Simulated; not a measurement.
Band offsets of PbTiO3 less BaTiO3 at a (001) junction, both in the cubic perovskite type (BaTiO3 and PbTiO3 held in this type, which need not be the stable form; untilted and non-polar, as the cell's symmetry holds it, where a distortion can lie lower) on the lattice of SrTiO3, plain interfaces, from a 4/4 superlattice relaxed at PBE. Every level ran on that geometry; hybrids on coarser meshes.

Methods: PBE (plane waves to 420 eV, PAW); HSE06 (plane waves to 420 eV, PAW). Geometries and values that name no level are of the first. Scalar-relativistic, without spin–orbit coupling; the runs are not spin-polarised; with elements this heavy it can move edges by tenths of an eV. Its k-point mesh 6×6×1, Fermi–Dirac width 0.01 eV. HSE06 ran on meshes of its own (5×5×5, 4×4×1); its edges and gaps are taken over the mesh and over extra points off it, mostly where PBE has its edges.

| level | valence offset (eV) | conduction offset (eV) | alignment |
|---|---|---|---|
| PBE | +0.27 | +0.13 | type II |
| HSE06 edges, PBE line-up | [?] | [?] | [?] |
| HSE06 | [?] | [?] | – |

Q: Complete the blanks.

A: 
- HSE06 edges, PBE line-up, valence offset (eV): +0.64
- HSE06 edges, PBE line-up, conduction offset (eV): +0.19
- HSE06 edges, PBE line-up, alignment: type II
- HSE06, valence offset (eV): +0.60
- HSE06, conduction offset (eV): +0.14

Against the last row, PBE's valence offset differs by -0.33 eV and its conduction offset by -0.01 eV (PBE less that row).
